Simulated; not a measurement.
A frame of ab initio MD of molten alumina (Al₅₂O₇₈), 150 fs into this leg, kinetic temperature 3340 K, at a set volume. The leg lasts 150 fs and starts with fresh velocities, so the frame isn't in equilibrium. It is a model cell: composition and starting density were chosen by hand, and all elements were melted together.

```xyz
130
Lattice="11.6105 0.0000 0.0000 0.0000 11.6105 0.0000 0.0000 0.0000 11.6105" Properties=species:S:1:pos:R:3 pbc="T T T"
Al     2.5698     0.2054     9.1223
Al     1.8822     6.6320     5.7622
Al     5.4263     1.5715     2.7322
Al     4.9782     7.3576    11.7906
Al     7.4627     5.7922    11.3745
Al     8.7806     8.1500     5.1674
Al     4.0300     9.4161     6.1219
Al     6.2215     2.3292    11.2508
Al     6.7167    10.4457     4.9955
Al    11.7765     8.5113     7.0685
Al     5.1985     9.7821     2.0069
Al    -1.7355     5.5830     3.4455
Al     4.3537    10.3377    11.0572
Al     1.4657    10.0718     4.5437
Al     4.0584     2.5278     9.3024
Al     8.7270     3.9692     5.7175
Al     1.7724     9.9911     1.2638
Al     8.0676     5.9917     8.0098
Al     5.9281     7.5247     4.2913
Al     0.9642     3.5530    10.6502
Al     5.8512     7.8250     8.4675
Al     2.9511     3.5532     6.6597
Al     3.4718     3.1382     2.7346
Al    -0.3543     0.5915     2.5822
Al     9.0400    10.4792     1.6096
Al     7.2755    10.2819    11.3195
Al     2.1712     5.9582     9.7182
Al     8.4781     1.3745     1.0238
Al     9.1135     0.6717     6.7242
Al    10.1530    10.2595     4.8454
Al     1.7396     5.0732     1.8897
Al     0.9020     3.3889     4.7415
Al     8.7376     7.4392     2.0648
Al    -0.1958     1.8633     8.0022
Al     5.5744    -0.3122     8.8331
Al     0.5309     7.6346     1.2759
Al     3.9221     0.8529     6.1487
Al     8.9187     9.0817     9.0101
Al    10.6882    10.9591     8.3154
Al     8.4166     1.9904     9.3126
Al    11.9309     9.4759    10.1160
Al     2.4061     1.3735     0.7049
Al     9.5741     2.2111     3.5367
Al     6.8872     4.4464     3.5093
Al     2.6827     7.7645     3.1490
Al     5.7765     2.7196     6.1920
Al     3.6883     4.4838    11.3501
Al    10.4720     6.1845    10.5701
Al    11.3714     4.6372     6.9894
Al     5.5676     5.1141     7.0545
Al     9.1255     4.0471     0.9753
Al     3.0719     8.8102     9.5259
O      8.8805     5.9334     9.8167
O      9.3487     2.3109     5.1869
O      5.4103     3.3471     2.5429
O      9.0479     9.2494    10.7516
O     -0.4570     4.2214     4.9257
O      9.0977     2.7528     1.7727
O      3.3077     4.3369     1.5678
O      6.0588     1.3175     9.7283
O      7.9133    -0.0665     5.2925
O      1.8386     5.0462    11.4245
O      8.6519     4.4367     3.2269
O      4.4393     8.6618    10.3360
O      4.8594     3.2068    11.5278
O      5.6804     3.4906     7.8826
O      0.1487     6.0557     2.2532
O      6.7190     7.2334    11.6916
O     10.7934     0.1979     6.6866
O      6.9239     8.7575     5.1598
O      3.0944    11.0385     5.3973
O      7.2066     4.1820     0.3709
O      1.2473     0.0505     1.5659
O      2.3381     5.0941     7.1364
O      0.4733     3.1423     7.3569
O      1.9927     3.4643     3.3307
O      0.6595     2.0658    -0.1134
O      9.8576     1.6443     8.9116
O      2.5742     3.9212     9.6814
O      1.0946     8.9735     0.0713
O     10.5321     8.8143     5.9022
O      8.6366     5.9579     1.2474
O     10.6578     7.4338    11.9167
O      7.5711     9.2816     1.5717
O      4.4053     8.4041     7.5122
O     10.8900     9.0319     8.4710
O      5.0105     1.7595     4.9973
O      3.2145     1.1065    10.4216
O      3.2564    10.6542     0.6239
O      4.4267     7.7964     1.4994
O     10.6791    10.7766     1.9075
O     -0.3697     2.2589     3.2906
O      9.1665     5.7675     5.3419
O      6.1990     6.6188     6.6244
O      3.7518     6.1257    10.6998
O      9.1805    10.2743     7.7903
O      4.3613     3.9137     5.8704
O      5.6957    10.0403     0.2350
O     -0.1877    10.8906     3.9545
O      3.6530     1.5658     2.0638
O     11.9742     6.7657     6.6092
O      2.0453     6.8611     1.6459
O      9.6738     7.2368     3.6694
O      9.2419     4.6984     7.3209
O      6.6971     6.1545     3.6495
O      1.9836     6.1981     3.8852
O      3.6378     1.8530     7.7924
O      8.9461     9.5479     3.8433
O      4.3864     8.3390     4.3855
O      1.0902     0.9287     8.5858
O     10.4454     4.5028    -0.1171
O     11.3861    11.0953    10.1690
O      1.9216    10.1815     8.7317
O      6.4456     1.1622     1.1067
O      7.9466     2.4003    10.8373
O      7.9006     7.7143     8.3066
O      6.2349     5.7769     8.8406
O      2.1882     9.0637     5.9134
O      4.2140    11.0473     9.4183
O      6.9236     3.7755     5.3313
O      8.3798    11.4539     0.2528
O      7.8508     1.6566     7.4039
O      1.6744     7.7674     9.5943
O      8.7514     0.4563     2.9459
O      2.0205     2.3492     5.6360
O      0.4183     5.0912     9.2455
O      5.0015    11.3329     3.0339
O      6.6427     9.8225     9.5577
O      5.2872    10.9286     7.1735
O      1.7356     9.0791     3.0641
```

Level of theory: PBE, scalar-relativistic without spin-orbit coupling (plane waves to 420 eV, PAW). Sampling: the zone centre alone; Fermi-Dirac width 0.1 eV; no spin polarisation.

Problem. Give the forces on the atoms.

Solution. 
```csv
atom,Fx,Fy,Fz
Al1,-2.40,-0.19,-1.08
Al2,0.46,-2.52,-0.63
Al3,0.27,-2.98,-2.33
Al4,2.59,-2.95,-10.32
Al5,2.37,-1.46,-1.37
Al6,1.48,-1.66,-2.18
Al7,-1.14,1.20,0.08
Al8,2.56,-1.06,1.32
Al9,0.17,1.88,-0.44
Al10,0.73,-2.29,-0.34
Al11,0.66,1.05,-0.70
Al12,3.69,-0.77,2.74
Al13,-1.27,1.34,-3.56
Al14,0.91,2.35,0.71
Al15,0.91,0.61,2.73
Al16,0.50,0.60,-0.06
Al17,-0.32,3.71,0.93
Al18,-0.10,-0.57,2.69
Al19,0.22,-1.28,2.32
Al20,-1.04,2.75,-0.04
Al21,2.40,-1.35,-1.07
Al22,-2.48,-2.04,0.58
Al23,3.18,0.66,0.03
Al24,3.07,-0.79,-0.57
Al25,-0.76,-0.09,2.37
Al26,2.61,-3.81,-2.69
Al27,-2.29,-1.60,0.99
Al28,-4.11,-1.14,0.02
Al29,-4.64,0.33,-2.51
Al30,-1.60,0.60,0.33
Al31,-1.29,1.71,0.11
Al32,3.25,-4.65,-3.06
Al33,-0.52,2.71,-0.84
Al34,-0.83,-3.72,1.86
Al35,10.90,1.56,-2.51
Al36,-1.93,-3.28,-1.53
Al37,-1.19,-0.92,-0.97
Al38,-2.25,-1.02,1.07
Al39,1.60,0.44,3.01
Al40,-7.26,0.57,-2.57
Al41,0.48,-0.66,-0.31
Al42,-1.91,-2.18,-1.26
Al43,-2.70,-0.59,-1.59
Al44,-1.49,-0.73,-0.09
Al45,3.49,-6.62,-0.97
Al46,1.36,1.59,1.19
Al47,-1.69,-0.07,1.35
Al48,-0.20,-3.26,1.78
Al49,-1.14,2.98,0.61
Al50,-1.03,-1.66,1.80
Al51,-1.23,9.08,-5.81
Al52,-4.99,0.55,-5.88
O53,-0.73,0.23,0.34
O54,-1.10,0.86,2.87
O55,1.73,0.63,3.66
O56,-0.92,0.48,-0.74
O57,-2.21,3.71,2.57
O58,1.22,-7.42,3.84
O59,0.49,1.84,-2.04
O60,-1.50,-0.99,-1.21
O61,2.22,0.49,2.22
O62,-2.89,-0.80,2.11
O63,-0.84,-2.29,0.51
O64,2.20,-1.79,2.48
O65,-3.24,1.19,-3.01
O66,-0.13,-0.52,-0.13
O67,-3.69,-2.37,1.36
O68,-2.73,0.94,-0.56
O69,0.77,0.64,0.51
O70,0.44,-1.84,-0.05
O71,0.63,0.42,-0.07
O72,0.48,0.78,0.46
O73,0.70,1.89,1.02
O74,-0.63,2.75,-1.42
O75,-0.02,3.46,-1.57
O76,-3.57,2.05,0.86
O77,2.86,0.77,0.95
O78,8.50,-1.88,-2.65
O79,3.90,-2.50,-1.25
O80,-0.14,-0.09,1.34
O81,-1.40,1.27,-1.86
O82,0.56,-0.07,0.18
O83,0.51,-0.18,-1.13
O84,1.97,-0.79,0.86
O85,-0.24,-0.37,1.77
O86,2.54,-1.12,2.22
O87,-0.25,-2.90,-0.15
O88,-0.61,3.76,3.16
O89,-0.71,-0.86,1.65
O90,-3.12,5.78,10.77
O91,-1.38,-2.44,-3.38
O92,1.71,-2.12,-0.75
O93,-0.89,0.83,-0.74
O94,0.20,1.04,-2.25
O95,2.90,1.52,-0.10
O96,-2.48,3.15,-0.63
O97,2.67,2.60,-0.40
O98,1.76,0.27,4.92
O99,4.63,0.08,3.05
O100,-0.95,-0.15,-0.96
O101,0.02,0.28,0.55
O102,3.03,3.11,-0.68
O103,-1.73,2.81,-2.84
O104,0.53,-1.03,1.49
O105,-0.97,1.33,-0.66
O106,1.72,2.42,4.69
O107,-0.63,-1.66,-2.92
O108,-0.19,-0.84,1.36
O109,-1.41,0.46,-0.25
O110,-0.32,0.20,-0.56
O111,0.52,0.04,-0.24
O112,-1.58,-0.89,-2.02
O113,1.10,-2.45,1.83
O114,0.40,2.05,1.02
O115,2.33,-1.22,1.74
O116,-0.03,2.28,-0.98
O117,0.04,1.46,-0.10
O118,-3.33,-3.64,0.13
O119,-8.05,-3.64,3.47
O120,1.13,0.86,-0.88
O121,1.49,0.30,-0.13
O122,-0.59,0.85,2.10
O123,0.52,-1.67,-0.75
O124,1.35,2.52,-2.32
O125,1.39,0.60,0.67
O126,-1.10,1.54,0.65
O127,2.05,-2.77,0.45
O128,-0.06,1.65,-1.04
O129,-1.16,0.60,-4.39
O130,-1.73,4.16,-1.32
```
(forces in eV/Å)
